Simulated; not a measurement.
**ZnCu2GeS4, response to strain**

Base system: ZnCu₂GeS₄ (space group I-4, No. 82).

```xyz
8
Lattice="-2.6334 2.6334 5.2427 2.6334 -2.6334 5.2427 2.6334 2.6334 -5.2427" Properties=species:S:1:pos:R:3 pbc="T T T"
Cu     0.0000     0.0000     0.0000
Cu     0.0000     2.6334     2.6213
Zn     2.6334     0.0000     2.6213
Ge     0.0000     0.0000     5.2427
S      1.2873     1.3384     3.9463
S      1.3461     1.2950    -1.2964
S      1.3384    -1.2873     6.5391
S      1.2950     3.9207     1.2964
```

Cartesian axes are those of the cell as printed.

Strains are applied to the cell and any free atomic positions relax; under biaxial strain the out-of-plane vector relaxes too.

Levels (PAW, earlier PAW set): PBEsol (420 eV, no spin-orbit coupling); HSE06 (420 eV, scalar-relativistic without spin-orbit coupling); PBEsol+SOC (420 eV, noncollinear with spin-orbit coupling).

Band gaps by level, all at the geometries relaxed with PBEsol:

| case | PBEsol | HSE06 | PBEsol+SOC |
|---|---|---|---|
| base | 0.60 eV | 1.84 eV | 0.60 eV |
| biaxial strain −0.55 %, plane normal [001], relaxed out of plane | 0.63 eV | 1.87 eV | 0.62 eV |
| isotropic strain −5.75 % | 1.29 eV | 2.46 eV | 1.29 eV |

Single points use the geometry relaxed with PBEsol. HSE06 was sampled on its mesh, a few special points and the semilocal edge points, so its gap is an upper bound. The spin-orbit shifts are approximate. Whether these cells are dynamically stable was not tested. The runs without spin-orbit coupling are not spin-polarised.
